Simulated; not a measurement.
Base system: Pt in the fcc (Cu type) structure (space group Fm-3m, No. 225; a = 3.9403 Å).

The other end (x = 1) is Ir in the fcc (Cu type) structure (space group Fm-3m, No. 225): 14.20 Å³/atom, gap zero.

Level of theory: r2SCAN (PAW, spin-orbit coupling left out).

For the base:

The volume per atom is 15.29 Å³.

One thing is altered: Ir replaces 50.0 % of the Pt, ordered in a cell of 2 atoms (starting symmetry R-3m) and fully relaxed.

Tabulated Pauling electronegativity and covalent radius: Pt 2.28, 1.36 Å; Ir 2.20, 1.41 Å.

Starting cell:

```xyz
2
Lattice="-1.9465 1.9465 0.0000 -1.9465 0.0000 -1.9465 -3.8929 -1.9465 1.9465" Properties=species:S:1:pos:R:3 pbc="T T T"
Pt     0.0000     0.0000     0.0000
Ir    -3.8929     0.0000     0.0000
```

**Question.** What does the calculation give for the mixing energy after the change?

**Answer.** The mixing energy amounts to +0.09 eV/atom (to 0.01 eV only: unlike meshes or grids).

**Question.** How does this affect the volume per atom?

**Answer.** The volume per atom decreases by 0.566 Å³ to 14.73 Å³.

Each cell is one ordered arrangement of few atoms, which overstates ordering effects compared with a random alloy. Stability against distortions was not tested. All final runs are without spin polarisation. An odd electron count without spin: IrPt.
